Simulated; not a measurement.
**MgTe, response to strain**

The reference is MgTe in the zinc blende structure (space group F-43m, No. 216; a = 6.5094 Å). Axes: x, y, z lie along the cube axes.

Strains are applied to the cell and any free atomic positions relax.

Computed with PBE (plane waves to 420 eV, PAW, without spin-orbit coupling).

```json
[
 {"case": "base", "band gap": "2.33 eV", "volume per atom": "34.48 Å³"},
 {"case": "uniaxial strain ε_zz = −3.00 %", "band gap": "…", "volume per atom": "33.44 Å³"},
 {"case": "uniaxial strain ε_zz = −2.50 %", "band gap": "2.39 eV", "volume per atom": "33.61 Å³"},
 {"case": "uniaxial strain ε_zz = −2.00 %", "band gap": "2.38 eV", "volume per atom": "33.79 Å³"},
 {"case": "uniaxial strain ε_zz = −1.00 %", "band gap": "2.35 eV", "volume per atom": "34.13 Å³"},
 {"case": "uniaxial strain ε_zz = −0.50 %", "band gap": "2.34 eV", "volume per atom": "34.30 Å³"},
 {"case": "uniaxial strain ε_zz = +1.00 %", "band gap": "2.28 eV", "volume per atom": "34.82 Å³"},
 {"case": "uniaxial strain ε_zz = +1.50 %", "band gap": "2.25 eV", "volume per atom": "34.99 Å³"},
 {"case": "uniaxial strain ε_zz = +2.00 %", "band gap": "2.22 eV", "volume per atom": "35.17 Å³"},
 {"case": "uniaxial strain ε_zz = +2.50 %", "band gap": "2.20 eV", "volume per atom": "35.34 Å³"}
]
```

Some entries are withheld; estimate them.


- uniaxial strain ε_zz = −3.00 %, band gap: 2.40 eV

With Te present, leaving out spin-orbit coupling can change the band edges. Whether these cells are dynamically stable was not tested.

The program is a first-principles code.
